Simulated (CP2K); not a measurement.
Checking a run of CP2K on LiI (Fm-3m, 2 atoms in the cell). The aim is a self-consistent single point with DFT PBE, GPW, DZVP-MOLOPT-PBE-GTH basis, GTH-PBE potentials (POTENTIAL_UZH).

Cell that was meant: a = 4.2764 Å, b = 4.2764 Å, c = 4.2764 Å, α = 60.00°, β = 60.00°, γ = 60.00°.

Part of the input:

```
        NBUFFER 10
      &END MIXING
    &END SCF
    &XC
      &XC_FUNCTIONAL PBE
      &END XC_FUNCTIONAL
    &END XC
```

Output (repeated stretches shortened):

```
 GLOBAL| Method name                                                        CP2K
   [... lines left out ...]
 RS_GRID|   Bounds   3            -27      26                Points:          54

   [... 4 blocks of this kind left out ...]

 Number of electrons:                                                         10
 Number of occupied orbitals:                                                  5
 Number of molecular orbitals:                                                 9

 Number of orbital functions:                                                 19
 Number of independent orbital functions:                                     19
 SCF WAVEFUNCTION OPTIMIZATION

  Step     Update method      Time    Convergence         Total energy    Change
     1 NoMix/Diag. 0.40E+00      -     1.02414713       -18.5510421988 -1.86E+01
     2 Broy./Diag. 0.40E+00      -     0.27160111       -17.2584580005  1.29E+00
     3 Broy./Diag. 0.40E+00      -     0.33622888       -18.5094309267 -1.25E+00
     4 Broy./Diag. 0.40E+00      -     0.02307359       -18.7429448475 -2.34E-01
     5 Broy./Diag. 0.40E+00      -     0.00369672       -18.7479742262 -5.03E-03
     6 Broy./Diag. 0.40E+00      -     0.00047719       -18.7490237475 -1.05E-03
     7 Broy./Diag. 0.40E+00      -     0.00048606       -18.7504415506 -1.42E-03
     8 Broy./Diag. 0.40E+00      -     0.00007425       -18.7509162298 -4.75E-04
     9 Broy./Diag. 0.40E+00      -     0.00001298       -18.7508873871  2.88E-05
    10 Broy./Diag. 0.40E+00      -     0.00000124       -18.7508783474  9.04E-06
    11 Broy./Diag. 0.40E+00      -     0.00000011       -18.7508775200  8.27E-07
  *** SCF run converged in    11 steps ***

  Overlap energy of the core charge distribution:               0.00000000000000
  Self energy of the core charge distribution:                -31.03443456471202
  Core Hamiltonian energy:                                      6.11752653922395
  Hartree energy:                                              10.46866582268848
  Exchange-correlation energy:                                 -4.30263531722397

  Total energy:                                               -18.75087752002354

                     Mulliken Population Analysis

 #  Atom  Element  Kind  Atomic population                           Net charge
       1     Li       1          2.860971                              0.139029
   [... lines left out ...]
 STRESS|                        x                   y                   z
 STRESS|      x        3.04603835918E+05   1.73055473097E+01   1.22369042261E+01
 STRESS|      y        1.73055473097E+01   3.04583868850E+05   7.07185207934E+00
 STRESS|      z        1.22369042261E+01   7.07185207934E+00   3.04578863437E+05
 STRESS| 1/3 Trace                                             3.04588856068E+05
```

Question: Is anything amiss in this input, and did it matter?

Answer: The run is not sound. The fault is a single k-point for a small cell. The zone centre alone samples the bands of a small cell poorly; it suits large supercells. To fix it, use a k-point mesh or a larger supercell. The run converged in 11 iterations without an error; against the sound input the free energy rises by 3.71 eV/atom, the pressure goes from 0.03 to 30.46 GPa and the gap on the mesh goes from 4.060 to 3.639 eV.

The sound input it was made from differs as follows (other fixes are possible):
```diff
+    &KPOINTS
+      SCHEME MONKHORST-PACK 6 6 6
+      GAMMA_CENTERED T
+    &END KPOINTS
```

With that input, the run converged in 8 iterations: free energy E − TS -517.6561 eV; top of the valence band (on the code's own zero) 1.35 eV; gap on the k-point mesh 4.06 eV; pressure 0.03 GPa (DFT PBE, GPW, DZVP-MOLOPT-PBE-GTH basis, GTH-PBE potentials (POTENTIAL_UZH)).

On the sound input: the starting cell comes from a database of computed structures (which also holds hypothetical and non-ambient phases and stackings), without a prior relaxation at this level. Its lattice was rescaled by a random factor within 2.5 % of one. Spin-orbit coupling is off. Values carry the incompleteness of an atom-centred basis.
